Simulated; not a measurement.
## Worked example: self-consistent single point of a (101) slab of TiPt3 (cut from a parent of space group no. 221; 16 atoms in the cell) in the unnamed code

Method: PBE, PAW files (plane waves; the unnamed code).

Input as run:

Unnamed-code input:
```yaml
crystal:
  lattice:
    - [3.865662, 0.000000, 0.000000]
    - [0.000000, 5.466872, 0.000000]
    - [0.000000, 0.000000, 25.712700]
  atoms:
    - { symbol: Ti, position: [0.000000, 0.625000, 0.365092] }
    - { symbol: Ti, position: [0.000000, 0.125000, 0.473019] }
    - { symbol: Ti, position: [0.000000, 0.625000, 0.580942] }
    - { symbol: Ti, position: [0.000000, 0.125000, 0.688870] }
    - { symbol: Pt, position: [0.500000, 0.875000, 0.311130] }
    - { symbol: Pt, position: [0.500000, 0.375000, 0.311130] }
    - { symbol: Pt, position: [0.000000, 0.125000, 0.365092] }
    - { symbol: Pt, position: [0.500000, 0.375000, 0.419054] }
    - { symbol: Pt, position: [0.500000, 0.875000, 0.419054] }
    - { symbol: Pt, position: [0.000000, 0.625000, 0.473019] }
    - { symbol: Pt, position: [0.500000, 0.875000, 0.526981] }
    - { symbol: Pt, position: [0.500000, 0.375000, 0.526981] }
    - { symbol: Pt, position: [0.000000, 0.125000, 0.580942] }
    - { symbol: Pt, position: [0.500000, 0.375000, 0.634908] }
    - { symbol: Pt, position: [0.500000, 0.875000, 0.634908] }
    - { symbol: Pt, position: [0.000000, 0.625000, 0.688870] }
basis:
  ecutwfc: 30.9 Ry
kpoints:
  mp_grid: { grid: [7, 5, 1] }
hamiltonian:
  xc: pbe
  pseudopotentials: { paw: { folder: ./paw }, kind: paw }
scf:
  occupations: { method: gaussian, width: 0.01 Ry }
output:
  forces: true
  eigenvalues: true
  stress: true
```

Output, abridged:

```
WARN dft: RAYON_NUM_THREADS=1 ignored (pool sized by the plan → 1); use --threads N
Pseudopotentials: kind: paw
Pseudopotential: Ti, paw, valence charge 12
Pseudopotential: Pt, paw, valence charge 18
Crystal: 16 atoms, lattice volume = 543.389 Å³
Basis set: ecut = 420.4159175005146 eV, 10663 PW (Γ), exchange–correlation on 54×80×360 points (8 copies of the dense FFT grid, shifted against one another)
Bands: 159, of which v1, the nominal top of the filled ones, is band 132 counted from 1 (131 counted from 0)
Symmetry: 4 space group operations
Space group: Pmm2 (ITA 25), of the structure as read, at distance tolerance 8.2e-5 Å
k-points: 12 of 35
Initial density: superposition of atomic densities (neutral atoms: chi_scale 0, normalization atom)
Initial wavefunctions: pseudopotential atomic-orbital guess
Eigensolver: davidson
Functional: x = pbe(κ = 0.804, μ = 0.2195149727645171), c = pbe(β = 0.06672455060314922)
SCF iter   1: F=—  HF=-160310.971684 eV  |F-HF|=—  |Δ(HF+E_count)|=         —  Δρ=8.13e-2  dr2=6.06e1  ethr=3.10e-3  ⟨swp⟩=7.2  Hψ=7820  notcnv=0
all-band conjugate gradients solve this SCF's bands
preconditioner: auto → LDOS
SCF iter   2: F=—  HF=-160309.384421 eV  |F-HF|=—  |Δ(HF+E_count)|=    1.59e0  Δρ=6.70e-2  dr2=2.71e1  ethr=3.10e-3  ⟨swp⟩=3.0  Hψ=4974  notcnv=0  defer=112
SCF iter   3: F=—  HF=-160302.519344 eV  |F-HF|=—  |Δ(HF+E_count)|=    6.87e0  Δρ=1.48e-2  dr2=3.79e0  ethr=3.10e-3  ⟨swp⟩=2.8  Hψ=3982  notcnv=0  defer=144
SCF iter   4: F=—  HF=-160302.235789 eV  |F-HF|=—  |Δ(HF+E_count)|=   2.84e-1  Δρ=3.62e-3  dr2=2.40e-1  ethr=1.44e-3  ⟨swp⟩=2.0  Hψ=2927  notcnv=0  defer=155
SCF iter   5: F=—  HF=-160302.232018 eV  |F-HF|=—  |Δ(HF+E_count)|=   3.77e-3  Δρ=1.83e-3  dr2=6.08e-2  ethr=9.08e-5  ⟨swp⟩=2.1  Hψ=2615  notcnv=0  defer=155
SCF iter   6: F=—  HF=-160302.234546 eV  |F-HF|=—  |Δ(HF+E_count)|=   2.53e-3  Δρ=1.19e-3  dr2=1.88e-2  ethr=2.30e-5  ⟨swp⟩=2.1  Hψ=2583  notcnv=0  defer=155
SCF iter   7: F=—  HF=-160302.232853 eV  |F-HF|=—  |Δ(HF+E_count)|=   1.69e-3  Δρ=2.81e-4  dr2=1.13e-3  ethr=7.10e-6  ⟨swp⟩=2.2  Hψ=2654  notcnv=0  defer=155
SCF iter   8: F=—  HF=-160302.232961 eV  |F-HF|=—  |Δ(HF+E_count)|=   1.08e-4  Δρ=1.06e-4  dr2=2.82e-4  ethr=4.29e-7  ⟨swp⟩=2.2  Hψ=2684  notcnv=0  defer=155
SCF iter   9: F=—  HF=-160302.233013 eV  |F-HF|=—  |Δ(HF+E_count)|=   5.22e-5  Δρ=4.60e-5  dr2=3.06e-5  ethr=1.07e-7  ⟨swp⟩=2.0  Hψ=2614  notcnv=0  defer=155
SCF iter  10: F=—  HF=-160302.232031 eV  |F-HF|=—  |Δ(HF+E_count)|=   9.82e-4  Δρ=2.18e-5  dr2=9.01e-6  ethr=1.16e-8  ⟨swp⟩=2.0  Hψ=2792  notcnv=0  defer=155
SCF iter  11: F=—  HF=-160302.232032 eV  |F-HF|=—  |Δ(HF+E_count)|=   1.26e-6  Δρ=1.14e-5  dr2=2.23e-6  ethr=3.41e-9  ⟨swp⟩=2.0  Hψ=2578  notcnv=0  defer=155
SCF iter  12: F=—  HF=-160302.232032 eV  |F-HF|=—  |Δ(HF+E_count)|=   1.54e-7  Δρ=3.85e-6  dr2=1.82e-7  ethr=8.44e-10  ⟨swp⟩=2.2  Hψ=2573  notcnv=0  defer=155
SCF iter  13: F=-160302.232033 eV  HF=-160302.232033 eV  |F-HF|=2.69e-8  |Δ(HF+E_count)|=   1.27e-7  Δρ=1.69e-6  dr2=3.43e-8  ethr=3.79e-11  ⟨swp⟩=13.5  Hψ=8414  notcnv=0
SCF 1 converged in 13 iterations: F = -160302.232033 eV  dr2 = 3.43e-8
SCF converged after 13 iterations
Free energy (F): -160302.232033 eV
Harris-Foulkes:  -160302.232033 eV  (|F-HF|=2.69e-8)
Internal energy: -160302.100212 eV  (E = F + TS)
E sigma→0 (E₀):  -160302.166122 eV
Entropy (-TS):   -0.131821 eV (-8.239 meV/atom)
Fermi energy:    7.243184 eV
--- Per-component energies (eV) ---
  E_band       = -6050.915493
  E_kinetic    = 8290.101466
  E_local      = -435487.796219  (includes V_loc(G=0)·N_el)
  E_nonlocal   = 2680.903768
  E_hartree    = 213409.194590
  E_xc         = -3257.960065
  E_vxc        = -3845.240431  (∫ρ·V_xc dr)
  E_paw        = -117973.976011  (= ΣΔE_a)
  E_vpaw       = -4507.251255  (= ΣTr[D̂ρ^β])
  E_aug_tail   = 0.013275  (compensation charges beyond the density's cutoff)
  E_ewald      = 172037.418984
  E_smearing   = -0.131821  (= −TS)
  E_closure    = 0.000000  (closes the sum)
  Σ components = -160302.232033   (vs F -160302.232033, Δ=0.00e0)
--- Forces (eV/Å), atoms counted from 1 ---
  atom   1  Ti    -0.00000000     0.00000000    -1.36617110
  atom   2  Ti    -0.00000000     0.00000000    -0.45285763
  atom   3  Ti     0.00000000     0.00000000     0.57551795
  atom   4  Ti    -0.00000000     0.00000000    -1.17829096
  atom   5  Pt     0.00000000    -0.84979255     0.20887308
  atom   6  Pt     0.00000000     0.84979255     0.20887308
  atom   7  Pt    -0.00000000     0.00000000    -0.18642577
  atom   8  Pt     0.00000000    -0.26992960     0.15440385
  atom   9  Pt     0.00000000     0.26992960     0.15440385
  atom  10  Pt    -0.00000000     0.00000000    -0.02231591
  atom  11  Pt    -0.00000000    -0.08595545    -0.20814902
  atom  12  Pt    -0.00000000     0.08595545    -0.20814902
  atom  13  Pt     0.00000000     0.00000000     0.31223134
  atom  14  Pt     0.00000000    -0.17210315     1.31033697
  atom  15  Pt     0.00000000     0.17210315     1.31033697
  atom  16  Pt    -0.00000000     0.00000000    -0.61266311
  max |Σ_I F_I| component: 4.54e-5 eV/Å
--- Stress (GPa, compression-positive) ---
        2.229796      -0.000000       0.000000
       -0.000000       2.540185      -0.000000
        0.000000      -0.000000       1.467781
  P = ⅓ Tr σ = 2.0793 GPa (20.793 kbar)
  The stress holds the Pulay correction. Without it, at fixed plane waves, as pw.x and ABINIT print it: P = 2.0435 GPa
--- Band table (eV; the first three rows and the last of 12) ---
  k-point 0: bands = ["-91.8219", "-91.7626", "-91.7478", "-91.7277", "-91.7165", "-91.7035", "-91.6525", "-91.6395", "-91.3872", "-90.8953", "-90.6779", "-90.6644", "-50.9157", "-50.7002", "-50.6702", "-50.5515", "-46.1121", "-46.0903", "-46.0641", [...]
  k-point 1: bands = ["-91.8218", "-91.7614", "-91.7492", "-91.7275", "-91.7153", "-91.7048", "-91.6513", "-91.6408", "-91.3872", "-90.8953", "-90.6766", "-90.6657", "-50.9159", "-50.7005", "-50.6706", "-50.5518", "-46.0912", "-46.0843", "-46.0565", [...]
  k-point 2: bands = ["-91.8217", "-91.7586", "-91.7524", "-91.7272", "-91.7121", "-91.7080", "-91.6482", "-91.6440", "-91.3872", "-90.8953", "-90.6733", "-90.6691", "-50.9163", "-50.7010", "-50.6711", "-50.5523", "-46.0718", "-46.0541", "-46.0501", [...]
  k-point 11: bands = ["-91.8197", "-91.7568", "-91.7525", "-91.7291", "-91.7124", "-91.7082", "-91.6484", "-91.6442", "-91.3874", "-90.8954", "-90.6733", "-90.6691", "-50.9156", "-50.7002", "-50.6703", "-50.5515", "-46.1027", "-46.0751", [...]
```

The run converged in 13 iterations.

The starting cell comes from a database of computed structures (which also holds hypothetical and non-ambient phases and stackings), without a prior relaxation at this level. The slab is cut from that crystal, and its faces are unrelaxed. Its lattice was rescaled in the plane by a random factor within 2.5 % of one. Spin-orbit coupling is off. Spin polarisation is off. The two faces of this cut differ, and no dipole correction was used. Forces in this geometry exceed 1 eV/Å.

Cost on one core of a shared machine: roughly 80 s.
